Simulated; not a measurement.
Start of a relaxation of (Ca,Sn)S alloy cell CaSn3S4 (rock salt start), prepared with a machine-learned potential:

```yaml
crystal:
  lattice:
    - [0.00203, 5.81834, 5.82137]
    - [5.81834, 0.00203, 5.82137]
    - [5.82037, 5.82037, 0.00000]
  atoms:
    - { symbol: Sn, position: [0.00000, 0.00000, 0.00000] }
    - { symbol: Ca, position: [0.00000, 0.00000, 0.50000] }
    - { symbol: Sn, position: [0.00000, 0.50000, 0.00000] }
    - { symbol: Sn, position: [0.00000, 0.50000, 0.50000] }
    - { symbol: Sn, position: [0.50000, 0.00000, 0.00000] }
    - { symbol: Sn, position: [0.50000, 0.00000, 0.50000] }
    - { symbol: Sn, position: [0.50000, 0.50000, 0.00000] }
    - { symbol: Ca, position: [0.50000, 0.50000, 0.50000] }
    - { symbol: S, position: [0.24463, 0.24463, 0.25537] }
    - { symbol: S, position: [0.25537, 0.25537, 0.74463] }
    - { symbol: S, position: [0.25000, 0.75000, 0.26159] }
    - { symbol: S, position: [0.25000, 0.75000, 0.73841] }
    - { symbol: S, position: [0.75000, 0.25000, 0.26159] }
    - { symbol: S, position: [0.75000, 0.25000, 0.73841] }
    - { symbol: S, position: [0.74463, 0.74463, 0.25537] }
    - { symbol: S, position: [0.75537, 0.75537, 0.74463] }
```

Calculation: PBE (plane waves to 420 eV, PAW). No spin–orbit coupling. Its k-point mesh 4×4×4, Fermi–Dirac width 0.01 eV.

Held fixed: nothing of the cell; free forces relaxed under 0.03 eV/Å.

What does it relax into, and how much energy is released?

The energy falls by 0.028 eV, and the end has space group Cmmm, which the start had and the run cannot lower.

```yaml
crystal:
  lattice:
    - [0.01098, 5.83414, 5.83241]
    - [5.83414, 0.01098, 5.83241]
    - [5.84511, 5.84511, 0.00000]
  atoms:
    - { symbol: Sn, position: [0.00000, 0.00000, 0.00000] }
    - { symbol: Ca, position: [0.00000, 0.00000, 0.50000] }
    - { symbol: Sn, position: [0.00000, 0.50000, 0.00000] }
    - { symbol: Sn, position: [0.00000, 0.50000, 0.50000] }
    - { symbol: Sn, position: [0.50000, 0.00000, 0.00000] }
    - { symbol: Sn, position: [0.50000, 0.00000, 0.50000] }
    - { symbol: Sn, position: [0.50000, 0.50000, 0.00000] }
    - { symbol: Ca, position: [0.50000, 0.50000, 0.50000] }
    - { symbol: S, position: [0.24652, 0.24652, 0.25348] }
    - { symbol: S, position: [0.25348, 0.25348, 0.74652] }
    - { symbol: S, position: [0.25000, 0.75000, 0.25718] }
    - { symbol: S, position: [0.25000, 0.75000, 0.74282] }
    - { symbol: S, position: [0.75000, 0.25000, 0.25718] }
    - { symbol: S, position: [0.75000, 0.25000, 0.74282] }
    - { symbol: S, position: [0.74652, 0.74652, 0.25348] }
    - { symbol: S, position: [0.75348, 0.75348, 0.74652] }
```
